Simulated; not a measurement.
Ca(OH)2 (P-3m1, No. 164), treated with r²SCAN (plane waves, PAW).

Run with plane-wave cutoff 560 eV, 12×12×8 k mesh (along the axes of the cell as run), Fermi–Dirac smearing 0.01 eV, scalar-relativistic PAW data made under PBE.

On both sides of the equilibrium volume: at 10.546 Å³/atom the pressure is 0.73 GPa and the direct gap at Γ 4.988 eV; at 10.977 Å³/atom they are -0.61 GPa and 4.825 eV. The fitted bulk modulus is 33.3 GPa.

### Question
Work out the volume deformation potential of this gap and its pressure coefficient, in two ways.

### Answer
a_V = dE_g/d ln V = (4.825 − 4.988)/ln(10.977/10.546) = -4.07 eV. Since dP = −B d ln V, dE_g/dP = −a_V/B = 122 meV/GPa. Straight from the pressures: (4.988 − 4.825)/(0.73 − (-0.61)) = 122 meV/GPa. At this level and over this range the gap at Γ widens under pressure.

Note: the relaxation could not lower the start's symmetry, so the cell can be a saddle point above a distorted one.

The program is a first-principles code.
